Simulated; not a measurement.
Given:

```yaml
crystal:
  lattice:
    - [-0.01181, 1.78107, 1.78107]
    - [1.78107, -0.01181, 1.78107]
    - [1.78107, 1.78107, -0.01181]
  atoms:
    - { symbol: C, position: [0.99992, 0.99992, 0.99992] }
    - { symbol: C, position: [0.25008, 0.25008, 0.25008] }
```

The numbers are results of r2SCAN, rigid bands (plane waves, PAW, scalar-relativistic), not measurements. Condition of this run: biaxial stress in (111) of -11 GPa (compression positive) (the target of the relaxation). Cell: cell and atoms relaxed with PBEsol, then loaded as said.

Q: Predict the hole conductivity mass at 300 K from the diagonal element σxx (n e² τ/σxx, x being a Cartesian axis of the cell given).

A: 0.45 mₑ, and the same from σyy and σzz. The tensor isn't isotropic, though: its off-diagonal elements are positive, so holes are lighter along [111] than in the (111) plane.

Q: Predict the electron conductivity mass at 300 K, again from σxx.

A: 0.39 mₑ, and the same from σyy and σzz. Here the off-diagonal elements are small and negative, so electrons are slightly heavier along [111] than in the (111) plane.

Q: And the band gap?

A: 4.32 eV at this level; semilocal functionals usually fall short of the measured gap.

Rigid bands, one relaxation time for all states, no polarons. Spin-orbit coupling is left out. Geometry: cell and atoms relaxed with PBEsol.
